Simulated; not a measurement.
Defect: Al-vacancy pair (Al on one host Ti site, one O site vacant) in tetragonal SrTiO3, charge state +1. Method: PBE, PAW (plane waves to 420 eV).

Settings: 80 host sites, the relaxed PBE lattice, one k-point at (0.250, 0.250, 0.250), smearing 0.01 eV, spin-restricted, no image-charge correction. Energies are static. The charge state is imposed; whether it is stable for some Fermi level was not computed. Forms of the defect that were not tried may lie lower. The start lies 0.15 eV above the lowest site run (PBE).

Barriers: single points on a 2×2×2 k-point mesh shifted by half a step at the bands' geometries.

The step: a nearby O atom hops onto the vacant site (Al-vacancy distance between ideal sites 1.97 → 4.55 Å). Atoms about the jump, Cartesian Å from the middle of the jump, before and after:

```
atom     x0     y0     z0     x1     y1     z1
----  -----  -----  -----  -----  -----  -----
O1     0.01  -1.25  -0.05  -0.01   1.25   0.05
Ti2    1.58  -0.14   0.00   1.57   0.12   0.03
Sr3   -1.34  -0.03   2.04  -1.35   0.07   2.02
Sr4   -1.37  -0.07  -1.99  -1.33   0.06  -2.01
O5     1.41   0.03   1.90   1.25  -0.23   1.98
O6     1.31   0.17  -1.96   1.45  -0.03  -1.87
O7    -2.62   1.38  -0.03  -2.75   1.43   0.09
O8    -2.73  -1.40  -0.15  -2.55  -1.33   0.10
Al9   -1.47   2.90  -0.01  -1.32   2.74   0.02
O10    2.65   1.50  -0.02   2.84   1.36   0.23
```

Problem. Give the saddle-point geometry and the barrier.

Solution. 
```json
[
 {"atom": "O1", "x": "-0.16", "y": "0.12", "z": "-0.01"},
 {"atom": "Ti2", "x": "1.62", "y": "-0.01", "z": "-0.06"},
 {"atom": "Sr3", "x": "-1.38", "y": "0.02", "z": "2.02"},
 {"atom": "Sr4", "x": "-1.38", "y": "0.00", "z": "-2.06"},
 {"atom": "O5", "x": "1.51", "y": "-0.16", "z": "2.04"},
 {"atom": "O6", "x": "1.67", "y": "0.13", "z": "-1.96"},
 {"atom": "O7", "x": "-2.76", "y": "1.43", "z": "0.06"},
 {"atom": "O8", "x": "-2.75", "y": "-1.42", "z": "0.06"},
 {"atom": "Al9", "x": "-1.48", "y": "2.88", "z": "0.00"},
 {"atom": "O10", "x": "2.71", "y": "1.48", "z": "0.20"}
]
```
It lies 0.53 eV above the start and 0.41 eV above the end. The saddle point's order was not checked.
